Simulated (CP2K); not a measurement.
A user runs CP2K on the (100) slab of SiC (cut from a parent of space group no. 216; 8 atoms in the cell) and asks whether the run is sound. The aim is a self-consistent single point with DFT PBE, GPW, DZVP-MOLOPT-SR-GTH basis, GTH-PBE potentials (GTH_POTENTIALS).

Cell that was meant: a = 3.0787 Å, b = 4.3540 Å, c = 19.6195 Å, α = 90.00°, β = 90.00°, γ = 135.00°.

Part of the input:

```
      SCF_GUESS ATOMIC
      EPS_SCF 1E-6
      MAX_SCF 100
      ADDED_MOS 7
      &DIAGONALIZATION
        ALGORITHM STANDARD
      &END DIAGONALIZATION
[...]
      Si       0.49423500     0.49888600     0.41575200
      Si       0.49466800    -0.00345800     0.52760400
      Si       0.49754200     0.49403900     0.63877000
      C       -0.00216900     0.01190200     0.70353700
    &END COORD
    &KIND C
      BASIS_SET DZVP-MOLOPT-SR-GTH-q4
```

Output, abridged:

```
 GLOBAL| Method name                                                        CP2K
   [... lines left out ...]
                           36                36.000                        1.000

 Number of electrons:                                                         36
 Number of occupied orbitals:                                                 18
 Number of molecular orbitals:                                                25

 Number of orbital functions:                                                117
 Number of independent orbital functions:                                    117
 SCF WAVEFUNCTION OPTIMIZATION

  Step     Update method      Time    Convergence         Total energy    Change
     1 NoMix/Diag. 0.30E+00      -     6.72119566       -15.7925162304 -1.58E+01
     2 Broy./Diag. 0.30E+00      -     0.91963213        -7.5544750668  8.24E+00
     3 Broy./Diag. 0.30E+00      -     1.79751344       -15.1385996560 -7.58E+00
     4 Broy./Diag. 0.30E+00      -     0.17662137       -18.1551123151 -3.02E+00
     5 Broy./Diag. 0.30E+00      -     0.14094826       -18.0263968708  1.29E-01
     6 Broy./Diag. 0.30E+00      -     0.04522488       -18.3291114084 -3.03E-01
   [... 23 lines left out ...]
    30 Broy./Diag. 0.30E+00      -     0.00000883       -18.7097791945  4.90E-06
    31 Broy./Diag. 0.30E+00      -     0.00000262       -18.7097701637  9.03E-06
    32 Broy./Diag. 0.30E+00      -     0.00000364       -18.7097638742  6.29E-06
    33 Broy./Diag. 0.30E+00      -     0.00000076       -18.7097610174  2.86E-06
  *** SCF run converged in    33 steps ***

  Overlap energy of the core charge distribution:              18.19425924202300
  Self energy of the core charge distribution:               -107.70700934639015
  Core Hamiltonian energy:                                     36.30694289341346
  Hartree energy:                                              49.58074720621256
  Exchange-correlation energy:                                -15.08450683693590
  Smearing free energy correction:                             -0.00019417716775
  Fermi energy:                                                 0.11046137605953

  Total energy:                                               -18.70976101741289

                     Mulliken Population Analysis

   [... lines left out ...]
 STRESS|                        x                   y                   z
 STRESS|      x        6.92697411201E+05  -6.63021408710E+05  -2.35357108670E+06
 STRESS|      y       -6.63021408710E+05   7.48084767474E+05   2.08793809894E+06
 STRESS|      z       -2.35357108670E+06   2.08793809894E+06   7.51784222584E+06
 STRESS| 1/3 Trace                                             2.98620813484E+06
```

Is anything amiss in this input, and did it matter?

The run is not sound. The fault is one atom entered twice. Two nuclei at or near one point give a huge ion-ion repulsion and overlapping cores, and the electron count is too high as well. To fix it, remove the duplicate atom. The run converged in 33 iterations without an error; against the sound input the largest force goes from 2.760 to 5122 eV/Å. The full log also holds: “WARNING in particle_methods.F:720 :: The distance between the atoms 3  and 9 is only 0.200 angstrom and thus smaller than the threshold of  0.500 angstrom”.

The sound input it was made from differs as follows (other fixes are possible):
```diff
-      ADDED_MOS 7
+      ADDED_MOS 6
-      C       -0.00216900     0.01190200     0.70353700
```

With that input, the run converged in 29 iterations: free energy E − TS -1043.7171 eV; Fermi level (on the code's own zero) 0.34 eV; pressure averaged over the cell with its vacuum -0.94 GPa; largest force (vector length) 2.760 eV/Å (DFT PBE, GPW, DZVP-MOLOPT-SR-GTH basis, GTH-PBE potentials (GTH_POTENTIALS)).

On the sound input: the starting cell comes from a database of computed structures (which also holds hypothetical and non-ambient phases and stackings), without a prior relaxation at this level. The slab is cut from that crystal, and its faces are unrelaxed. Its atoms were displaced at random. Spin polarisation is off, though cut faces can carry moments; the slab shows no gap. The two faces of this cut differ, and no dipole correction was used. Values carry the incompleteness of an atom-centred basis. Forces in this geometry exceed 1 eV/Å. Without a gap this mesh is coarse (it stands for a supercell whose shortest in-plane vector is 13 Å).
